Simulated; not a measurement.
For ZrMo2 (Fd-3m, No. 227), LDA (plane waves, PAW) gives:

```
Property                   Value
------------------  ------------
lattice constant a       7.481 Å
cohesive energy     7.99 eV/atom
```

**Question.** What does PBE-D3(BJ) (plane waves, PAW) give for the same quantities?

**Answer.** 
- lattice constant a: 7.533 Å (increases by 0.7 %)
- cohesive energy: 7.05 eV/atom (drops by 0.94 eV/atom)

Changes are worked out from the printed values.

Unless a cell is named, each level is at its own relaxed cell (LDA 17.45, PBE-D3(BJ) 17.81 Å³/atom).

Caveats: the relaxation could not lower the start's symmetry, so the cell can be a saddle point above a distorted one (LDA, PBE-D3(BJ)). The program's density-functional and Hartree–Fock values are scalar-relativistic unless marked +SOC, with PAW data made under PBE.
